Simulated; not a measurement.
The parent structure is AlAs in the zinc blende structure (space group F-43m, No. 216; a = 5.6743 Å). Axes: x, y, z lie along the cube axes.

The values are results of Kohn–Sham DFT with the PBEsol functional, run with PAW and 420 eV plane waves, spin-orbit coupling left out, earlier PAW set, not measurements.

Before the change:

Pressure: 0.01 GPa
Valence-band top at Γ: 0.00, 0.00, 0.00 eV
Smallest direct gap: 1.91 eV
Band gap: 1.34 eV

Perturbation: a pure shear with ε_xy = ε_yx = -0.0181; the atoms relax in the strained cell.

Task: What happens to the pressure, valence-band top at Γ, smallest direct gap, band gap and largest internal atomic displacement?

Result: The pressure (mean of the normal stresses, compression positive) hardly moves (0.01 GPa against 0.02 GPa); the valence-band top at Γ (three highest levels, from the VBM) becomes 0.00, -0.17, -0.30 eV (base: 0.00, 0.00, 0.00 eV); the smallest direct gap drops by 0.20 eV (1.91 eV → 1.71 eV); the band gap falls by 0.23 eV to 1.11 eV; the largest internal atomic displacement is 0.016 Å.

Gaps are Kohn–Sham eigenvalue differences; semilocal functionals usually give less than the measured gap. No phonon test of stability was made.
